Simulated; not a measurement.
# How the lattice constant a of CsCl-type AgF (model structure) moves with the method

No measured value is used here.

| level (code) | value (Å) |
|---|---|
| LDA | 2.902 |
| PBE | 3.035 |
| PBEsol | 2.957 |
| r²SCAN | (withheld) |
| HSE06 | 3.015 |

Some entries are withheld; supply them.


- r²SCAN, value (Å): 2.976

LDA, PBE and PBEsol give overlapping bands here, while HSE06 opens a gap of about 1.4 eV. The k mesh is 8×8×8 for HSE06 and 14×14×14 for the other levels. The program's density-functional and Hartree–Fock values are scalar-relativistic unless marked +SOC, with PAW data made under PBE.

The cell was built from the CsCl prototype and relaxed at zero pressure with its cubic symmetry held. AgF takes this structure under high pressure; at ambient pressure it has the rock-salt structure.
